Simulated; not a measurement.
A self-consistent single point of HgO (P3_221, 6 atoms in the cell) with the unnamed code.

Computed with PBE0, default PAW files made with PBE (plane waves; the unnamed code).

```yaml
crystal:
  lattice:
    - [3.67349, 0.00000, 0.00000]
    - [-1.83674, 3.18133, 0.00000]
    - [0.00000, 0.00000, 8.72372]
  atoms:
    - { symbol: Hg, position: [0.76533, 0.76533, 0.00000] }
    - { symbol: Hg, position: [0.23467, 0.00000, 0.66667] }
    - { symbol: Hg, position: [0.00000, 0.23467, 0.33333] }
    - { symbol: O, position: [0.44492, 0.44492, 0.50000] }
    - { symbol: O, position: [0.55508, 0.00000, 0.16667] }
    - { symbol: O, position: [0.00000, 0.55508, 0.83333] }
```

Reference input (self-consistent single point, DFT, HSE06, plane waves, default PAW files made with PBE): basis.ecutwfc = 420 eV; kpoints.mp_grid.grid = 5 5 2; hamiltonian.xc = hse06; hamiltonian.pseudopotentials = {kind: paw} (the program's default PAW files); scf.occupations.method = fixed. This run's input differs from it in these lines:

Unnamed-code input:
```diff
@@ -19,3 +19,3 @@
 hamiltonian:
-  xc: hse06
+  xc: pbe0
   pseudopotentials:
```

Output (repeated stretches shortened):

```
   [... inner SCF lines left out ...]
SCF 1 stopped early in 4 iterations: F = -43137.044635 eV  dr2 = 1.03e-4
Functional: x = 0.75 pbe(κ = 0.804, μ = 0.2195149727645171) + 0.25 exact, c = pbe(β = 0.06672455060314922)
Exchange kernel: α = 0.2500, full range, Wigner–Seitz truncation, v(0) = 10202.4861 eV·Å³, q-mesh 5×5×2, nearest image of the exchange supercell L = 17.45 Å, …
SCF 2 stopped early in 8 iterations: F = -43137.251717 eV  dr2 = 4.60e-7
hybrid outer 1: dexx = +6.101e-2 eV, tail = 1.26e-4 eV
   [... lines left out ...]
hybrid outer 2: dexx = +1.985e-6 eV, tail = 8.16e-8 eV, Δε = 2.06e-3 eV (about 5.63e-5 eV left of the loop's levels), ΔF = 5.21e-3 eV/Å (tail 9.35e-4)
Exchange kernel: α = 0.2500, full range, Wigner–Seitz truncation, v(0) = 10202.4861 eV·Å³, q-mesh 5×5×2, nearest image of the exchange supercell L = 17.45 Å, …
SCF 4 converged in 2 iterations: F = -43137.251912 eV  dr2 = 1.21e-9
hybrid outer 3: dexx = +3.311e-9 eV, tail = 2.71e-9 eV, Δε = 2.52e-4 eV (about 5.16e-5 eV left of the loop's levels), ΔF = 1.93e-4 eV/Å (tail 1.13e-4)
hybrid SCF converged: 3 outer / 15 inner (+4 warm-up), last move |dexx| = 3.31e-9 eV, tail = 2.71e-9 eV
Stability not checked (fock_operator)
Free energy (F): -43137.251912 eV
Frozen-core exchange: fock
Internal energy: -43137.251912 eV  (E = F + TS)
E sigma→0 (E₀):  -43137.251912 eV
Fermi energy:    8.437887 eV
--- Forces (eV/Å), atoms counted from 1 ---
  atom   1  Hg     0.01791825     0.03103531    -0.00000000
  atom   2  Hg    -0.03583649     0.00000000     0.00000000
  atom   3  Hg     0.01791825    -0.03103531     0.00000000
  atom   4  O     -0.11054000    -0.19146090     0.00000000
  atom   5  O      0.22108000     0.00000000    -0.00000000
  atom   6  O     -0.11054000     0.19146090     0.00000000
--- Stress (GPa, compression-positive) ---
       -0.103228      -0.000000       0.000000
       -0.000000      -0.103228      -0.000000
        0.000000       0.000000      -0.603779
  P = ⅓ Tr σ = -0.2701 GPa (-2.701 kbar)
  The stress holds the Pulay correction. Without it, at fixed plane waves, as pw.x and ABINIT print it: P = -0.6289 GPa
```

The run converged, with 19 iterations in all over 4 SCF loops. Against the reference run the pressure goes from -0.12 to -0.27 GPa, the largest force goes from 0.230 to 0.221 eV/Å and the gap on the mesh goes from 2.650 to 3.361 eV.

The starting cell comes from a database of computed structures (which also holds hypothetical and non-ambient phases and stackings), without a prior relaxation at this level. Its lattice was rescaled by a random factor within 2.5 % of one. Spin-orbit coupling is off. The unnamed code's pressure includes its estimate of the finite-basis (Pulay) stress.

Cost on one core of a shared machine: roughly 2 min.
